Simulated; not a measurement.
Start of a relaxation of (AlP)7/(GaAs)1 wurtzite (11-20) superlattice on GaAs (AlP and GaAs held in this type, which need not be the stable form):

```yaml
crystal:
  lattice:
    - [7.01270, 0.00000, 0.00000]
    - [0.00000, 6.67414, 0.00000]
    - [0.00000, 0.00000, 15.22848]
  atoms:
    - { symbol: Al, position: [0.00000, 0.00000, 0.00000] }
    - { symbol: P, position: [0.00000, 0.37600, 0.00000] }
    - { symbol: Al, position: [0.66667, 0.50000, 0.00000] }
    - { symbol: P, position: [0.66667, 0.87600, 0.00000] }
    - { symbol: Al, position: [0.50000, 0.00000, 0.12386] }
    - { symbol: P, position: [0.50000, 0.37600, 0.12386] }
    - { symbol: Al, position: [0.16667, 0.50000, 0.12386] }
    - { symbol: P, position: [0.16667, 0.87600, 0.12386] }
    - { symbol: Al, position: [0.00000, 0.00000, 0.24772] }
    - { symbol: P, position: [0.00000, 0.37600, 0.24772] }
    - { symbol: Al, position: [0.66667, 0.50000, 0.24772] }
    - { symbol: P, position: [0.66667, 0.87600, 0.24772] }
    - { symbol: Al, position: [0.50000, 0.00000, 0.37158] }
    - { symbol: P, position: [0.50000, 0.37600, 0.37158] }
    - { symbol: Al, position: [0.16667, 0.50000, 0.37158] }
    - { symbol: P, position: [0.16667, 0.87600, 0.37158] }
    - { symbol: Al, position: [0.00000, 0.00000, 0.49544] }
    - { symbol: P, position: [0.00000, 0.37600, 0.49544] }
    - { symbol: Al, position: [0.66667, 0.50000, 0.49544] }
    - { symbol: P, position: [0.66667, 0.87600, 0.49544] }
    - { symbol: Al, position: [0.50000, 0.00000, 0.61930] }
    - { symbol: P, position: [0.50000, 0.37600, 0.61930] }
    - { symbol: Al, position: [0.16667, 0.50000, 0.61930] }
    - { symbol: P, position: [0.16667, 0.87600, 0.61930] }
    - { symbol: Al, position: [0.00000, 0.00000, 0.74316] }
    - { symbol: P, position: [0.00000, 0.37600, 0.74316] }
    - { symbol: Al, position: [0.66667, 0.50000, 0.74316] }
    - { symbol: P, position: [0.66667, 0.87600, 0.74316] }
    - { symbol: Ga, position: [0.50000, 0.00000, 0.87158] }
    - { symbol: As, position: [0.50000, 0.37600, 0.87158] }
    - { symbol: Ga, position: [0.16667, 0.50000, 0.87158] }
    - { symbol: As, position: [0.16667, 0.87600, 0.87158] }
```

The numbers are results of PBE (plane waves to 420 eV, PAW), not measurements. No spin–orbit coupling. Its k-point mesh 5×5×2, Fermi–Dirac width 0.01 eV.

Held fixed: cell quantities a, b, angles; free forces relaxed under 0.02 eV/Å.

Problem. What does it relax into, and how much energy is released?

Solution. The energy falls by 0.308 eV, and the end has space group Pmc2_1, which the start had and the run cannot lower.

```yaml
crystal:
  lattice:
    - [7.01270, 0.00000, 0.00000]
    - [0.00000, 6.67414, 0.00000]
    - [0.00000, 0.00000, 15.32858]
  atoms:
    - { symbol: Al, position: [0.99714, 0.00480, 0.00165] }
    - { symbol: P, position: [0.99349, 0.37311, 0.00009] }
    - { symbol: Al, position: [0.66952, 0.50480, 0.00165] }
    - { symbol: P, position: [0.67318, 0.87311, 0.00009] }
    - { symbol: Al, position: [0.49940, 0.00343, 0.12324] }
    - { symbol: P, position: [0.49397, 0.37400, 0.12397] }
    - { symbol: Al, position: [0.16727, 0.50343, 0.12324] }
    - { symbol: P, position: [0.17269, 0.87400, 0.12397] }
    - { symbol: Al, position: [0.00036, 0.00267, 0.24773] }
    - { symbol: P, position: [0.99409, 0.37401, 0.24724] }
    - { symbol: Al, position: [0.66631, 0.50267, 0.24773] }
    - { symbol: P, position: [0.67258, 0.87401, 0.24724] }
    - { symbol: Al, position: [0.50058, 0.00250, 0.37158] }
    - { symbol: P, position: [0.49392, 0.37383, 0.37158] }
    - { symbol: Al, position: [0.16609, 0.50250, 0.37158] }
    - { symbol: P, position: [0.17274, 0.87383, 0.37158] }
    - { symbol: Al, position: [0.00036, 0.00267, 0.49542] }
    - { symbol: P, position: [0.99409, 0.37401, 0.49592] }
    - { symbol: Al, position: [0.66631, 0.50267, 0.49542] }
    - { symbol: P, position: [0.67258, 0.87401, 0.49592] }
    - { symbol: Al, position: [0.49940, 0.00343, 0.61992] }
    - { symbol: P, position: [0.49397, 0.37400, 0.61919] }
    - { symbol: Al, position: [0.16727, 0.50343, 0.61992] }
    - { symbol: P, position: [0.17269, 0.87400, 0.61919] }
    - { symbol: Al, position: [0.99714, 0.00480, 0.74151] }
    - { symbol: P, position: [0.99349, 0.37311, 0.74307] }
    - { symbol: Al, position: [0.66952, 0.50480, 0.74151] }
    - { symbol: P, position: [0.67318, 0.87311, 0.74307] }
    - { symbol: Ga, position: [0.51032, 0.99349, 0.87158] }
    - { symbol: As, position: [0.49842, 0.37414, 0.87158] }
    - { symbol: Ga, position: [0.15635, 0.49349, 0.87158] }
    - { symbol: As, position: [0.16825, 0.87414, 0.87158] }
```
